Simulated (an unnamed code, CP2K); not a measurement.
A CP2K input for a self-consistent single point of CdAg3 (P1, 4 atoms in the cell) (DFT LDA (Pade form), GPW, DZVP-MOLOPT-SR-GTH basis, GTH-PADE potentials (GTH_POTENTIALS)):

```
&GLOBAL
  PROJECT bulk
  RUN_TYPE ENERGY_FORCE
  PRINT_LEVEL MEDIUM
&END GLOBAL
&FORCE_EVAL
  METHOD Quickstep
  STRESS_TENSOR ANALYTICAL
  &DFT
    BASIS_SET_FILE_NAME BASIS_MOLOPT
    POTENTIAL_FILE_NAME GTH_POTENTIALS
    &QS
      METHOD GPW
      EPS_DEFAULT 1E-10
    &END QS
    &MGRID
      CUTOFF 500
      REL_CUTOFF 50
      NGRIDS 5
    &END MGRID
    &SCF
      SCF_GUESS ATOMIC
      EPS_SCF 1E-6
      MAX_SCF 100
      ADDED_MOS 8
      &DIAGONALIZATION
        ALGORITHM STANDARD
      &END DIAGONALIZATION
      &MIXING
        METHOD BROYDEN_MIXING
        ALPHA 0.2
        NBUFFER 8
      &END MIXING
      &SMEAR ON
        METHOD FERMI_DIRAC
        ELECTRONIC_TEMPERATURE [K] 1578.21
      &END SMEAR
    &END SCF
    &KPOINTS
      SCHEME MONKHORST-PACK 8 8 8
      GAMMA_CENTERED T
    &END KPOINTS
    &XC
      &XC_FUNCTIONAL PADE
      &END XC_FUNCTIONAL
    &END XC
    &PRINT
      &MO
        EIGENVALUES T
        OCCUPATION_NUMBERS T
        NDIGITS 8
        FILENAME mo
        &EACH
          QS_SCF 0
        &END EACH
        ADD_LAST NUMERIC
      &END MO
      &MULLIKEN ON
      &END MULLIKEN
    &END PRINT
  &END DFT
  &SUBSYS
    &CELL
      A 9.64814600 0.00000000 0.00000000
      B 9.19166600 2.93257500 0.00000000
      C 9.19166600 1.43076000 2.55986800
      PERIODIC XYZ
    &END CELL
    &COORD
      SCALED
      Cd      -0.02541200     0.01173500     0.01864900
      Ag       0.75911900     0.75256700     0.73804700
      Ag       0.25739100     0.24858300     0.24360300
      Ag       0.50890200     0.48711500     0.49970100
    &END COORD
    &KIND Cd
      BASIS_SET DZVP-MOLOPT-SR-GTH-q12
      POTENTIAL GTH-PADE-q12
    &END KIND
    &KIND Ag
      BASIS_SET DZVP-MOLOPT-SR-GTH-q11
      POTENTIAL GTH-PADE-q11
    &END KIND
  &END SUBSYS
  &PRINT
    &FORCES ON
    &END FORCES
    &STRESS_TENSOR ON
    &END STRESS_TENSOR
  &END PRINT
&END FORCE_EVAL
```

**Question.** Give the unnamed-code input for the same structure, mesh, smearing and functional.

**Answer.** One input that does it (others would too):

Unnamed-code input:
```yaml
# CdAg3
crystal:
  lattice:
    - [1.483945, 0.856756, 9.494767]
    - [-1.483945, 0.856756, 9.494767]
    - [0.000000, -1.713512, 9.494767]
  atoms:
    - { symbol: Cd, position: [-0.025412, 0.011735, 0.018649] }
    - { symbol: Ag, position: [0.759119, 0.752567, 0.738047] }
    - { symbol: Ag, position: [0.257391, 0.248583, 0.243603] }
    - { symbol: Ag, position: [0.508902, 0.487115, 0.499701] }
kpoints:
  mp_grid: { grid: [8, 8, 8] }
hamiltonian:
  xc: lda
  pseudopotentials: { paw: { folder: ./paw }, kind: paw }
scf:
  occupations: { method: fermi_dirac, width: 0.136 }
output:
  forces: true
  eigenvalues: true
  stress: true
```

Basis settings and potentials, where a program has them, do not carry over. This input uses DFT, LDA (PW92), plane waves, PAW files made with PBE. LDA parametrisations can differ slightly between programs.

The starting cell comes from a database of computed structures (which also holds hypothetical and non-ambient phases and stackings), without a prior relaxation at this level. For this run, on top of that: atoms moved at random.
